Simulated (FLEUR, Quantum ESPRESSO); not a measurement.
A FLEUR input for a self-consistent single point of As (P-1, 2 atoms in the cell) (DFT, PBE, all-electron FLAPW (FLEUR), scalar-relativistic valence with spin-orbit coupling in second variation):

Input of the input generator:

```
As
&input film=f /
1.8774098537 1.0839230844 3.7043370000
-1.8774098537 1.0839230844 3.7043370000
0.0000000000 -2.1678461689 3.7043370000
1.8897261246
1.0 1.0 1.0

2
33 0.2157810000 0.2254570000 0.2270620000
33 0.7842190000 0.7745430000 0.7729380000

&comp jspins=1 /
&kpt div1=7 div2=7 div3=7 /
&soc 0.0 0.0 /
&end /
```

```xml
<?xml version="1.0" encoding="UTF-8" standalone="no"?>
<fleurInput fleurInputVersion="0.39">
   <comment>
      As                                                                                                  
   </comment>
   <calculationSetup>
      <cutoffs Kmax="4.0" Gmax="20.0" GmaxXC="20.0" numbands="0"/>
      <scfLoop itmax="60" minDistance="0.00001" maxIterBroyd="25" imix="Anderson" alpha="0.05" precondParam="0.0" spinf="2.0"/>
      <coreElectrons ctail="T" frcor="F" kcrel="0" coretail_lmax="0"/>
      <xcFunctional name="pbe" relativisticCorrections="F"/>
      <magnetism jspins="1"/>
      <soc l_soc="T" theta="0.0" phi="0.0" spav="F"/>
      <expertModes spex="0" secvar="F"/>
      <geometryOptimization l_f="F" forcealpha="1.0" forcemix="BFGS" epsdisp="0.00001" epsforce="0.00001"/>
      <ldaU l_linMix="F" mixParam="0.05" spinf="1.0"/>
   </calculationSetup>
   <cell>
      <bzIntegration valenceElectrons="42.0" mode="hist" fermiSmearingEnergy="0.00367493">
         <kPointListSelection listName="default-1"/>
         <!-- k-points included here -->
         <xi:include xmlns:xi="http://www.w3.org/2001/XInclude" href="kpts.xml"> </xi:include>
      </bzIntegration>
      <!-- symmetry operations included here -->
      <xi:include xmlns:xi="http://www.w3.org/2001/XInclude" href="sym.xml"> </xi:include>
      <bulkLattice scale="1.0">
         <bravaisMatrix>
            <row-1>    3.5477904471183535     2.0483177696476909     7.0001824032223903</row-1>
            <row-2>   -3.5477904471183535     2.0483177696476909     7.0001824032223903</row-2>
            <row-3>    0.0000000000000000    -4.0966355394843541     7.0001824032223903</row-3>
         </bravaisMatrix>
      </bulkLattice>
   </cell>
   <atomSpecies>
      <species name="Arsenic (As)" element="As" atomicNumber="33">
         <mtSphere radius="2.17" gridPoints="717" logIncrement="0.017"/>
         <atomicCutoffs lmax="6" lnonsphr="4"/>
         <electronConfig flipSpins="F">
            <coreConfig>(1s1/2) (2s1/2) (2p1/2) (2p3/2) (3s1/2)</coreConfig>
            <valenceConfig>(3p1/2) (3p3/2) (4s1/2) (3d3/2) (3d5/2) (4p1/2) (4p3/2)</valenceConfig>
            <stateOccupation state="(4p1/2)" spinUp="0.5" spinDown="0.5"/>
            <stateOccupation state="(4p3/2)" spinUp="1.0" spinDown="1.0"/>
         </electronConfig>
         <energyParameters s="4" p="4" d="3" f="4"/>
         <lo type="SCLO" l="1" n="3" eDeriv="0"/>
         <lo type="SCLO" l="1" n="3" eDeriv="1"/>
         <lo type="HELO" l="2" n="4" eDeriv="0"/>
         <lo type="HELO" l="2" n="4" eDeriv="1"/>
         <lo type="SCLO" l="0" n="4" eDeriv="2"/>
         <lo type="SCLO" l="3" n="4" eDeriv="2"/>
      </species>
   </atomSpecies>
   <atomGroups>
      <atomGroup species="Arsenic (As)">
         <relPos label="                   1">.2157810000 .2254570000 .2270620000</relPos>
         <relPos label="                   2">-.2157810000 -.2254570000 -.2270620000</relPos>
         <force calculate="T" relaxXYZ="TTT"/>
      </atomGroup>
   </atomGroups>
   <output dos="F" band="F" slice="F">
      <checks vchk="F" cdinf="F"/>
      <bandDOS minEnergy="-.5*Htr" maxEnergy="0.5*Htr" sigma="0.015" storeEVData="T"/>
      <vacuumDOS vacdos="F" integ="F" star="F" nstars="0" locx1="0.0" locy1="0.0" locx2="0.0" locy2="0.0" nstm="0" tworkf="0.0"/>
      <unfoldingBand unfoldBand="F" supercellX="1" supercellY="1" supercellZ="1"/>
      <plotting iplot="0" polar="F">
         <plot TwoD="T" vec1="  1.0  0.0  0.0" vec2="  0.0  1.0  0.0" vec3="  0.0  0.0  1.0" zero="  0.0  0.0  0.0" file="plot"/>
      </plotting>
      <chargeDensitySlicing numkpt="0" minEigenval="0.0" maxEigenval="0.0" nnne="0" pallst="F"/>
      <specialOutput eonly="F"/>
      <magneticCircularDichroism mcd="F" energyLo="-10.0" energyUp="0.0"/>
   </output>
  <!-- We include the file relax.xml here to enable relaxations (see documentation) -->
  <xi:include xmlns:xi="http://www.w3.org/2001/XInclude" href="relax.xml"> <xi:fallback/> </xi:include>
</fleurInput>
```

Question: Translate this input to Quantum ESPRESSO.

Answer: This is the input that was run; spellings and numerical settings could be chosen otherwise.

```fortran
&CONTROL
 calculation = 'scf',
 prefix = 'scf',
 outdir = './tmp/',
 pseudo_dir = './',
 verbosity = 'high',
 tprnfor = .true.,
 tstress = .true.,
/
&SYSTEM
 ibrav = 0,
 nat = 2,
 ntyp = 1,
 ecutwfc = 85,
 occupations = 'smearing',
 smearing = 'fermi-dirac',
 degauss = 0.0073499,
 noncolin = .true.,
 lspinorb = .true.,
/
&ELECTRONS
 conv_thr = 1.0d-10,
/
ATOMIC_SPECIES
As    74.9216  As.upf
ATOMIC_POSITIONS {angstrom}
As   -0.0181658192   -0.0139674318    2.4756084171
As    0.0181658192    0.0139674318    8.6374025829
K_POINTS {automatic}
7 7 7  0 0 0
CELL_PARAMETERS {angstrom}
   1.8774100000     1.0839230000     3.7043370000
  -1.8774100000     1.0839230000     3.7043370000
   0.0000000000    -2.1678460000     3.7043370000
```

Basis settings and potentials, where a program has them, do not carry over. This input uses DFT, PBE, spin-orbit coupling, plane waves, PseudoDojo fully relativistic norm-conserving (PBE) pseudopotentials.

The starting cell comes from a database of computed structures (which also holds hypothetical and non-ambient phases and stackings), without a prior relaxation at this level. Its atoms were displaced at random from the sites of space group no. 166.
